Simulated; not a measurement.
Base system: AlP in the zinc blende structure (space group F-43m, No. 216; a = 5.479 Å).

It is then changed as follows: every Al is replaced by Ga, then cell and atoms are relaxed.

Levels (PAW): r2SCAN (500 eV, no spin-orbit coupling); HSE06+SOC (420 eV, with spin-orbit coupling).

The geometry is relaxed with r2SCAN.

| Item | Value |
|---|---|
| r2SCAN valence-band top at Γ | 0.00, 0.00, 0.00 eV |
| r2SCAN band gap | 1.85 eV |

With HSE06+SOC at the same geometry, the valence-band top at Γ (three highest Kramers pairs, from the VBM) becomes 0.00, 0.00, -0.10 eV (r2SCAN: 0.00, 0.00, 0.00 eV); the band gap increases by 0.378 eV to 2.22 eV. The threefold valence maximum splits by Δso ≈ 0.10 eV.

Single points use the geometry relaxed with r2SCAN. The hybrid gap comes from the SCF mesh plus the semilocal run's edge points and a few special points and is an upper bound. The spin-orbit shifts are approximate. Whether these cells are dynamically stable was not tested.
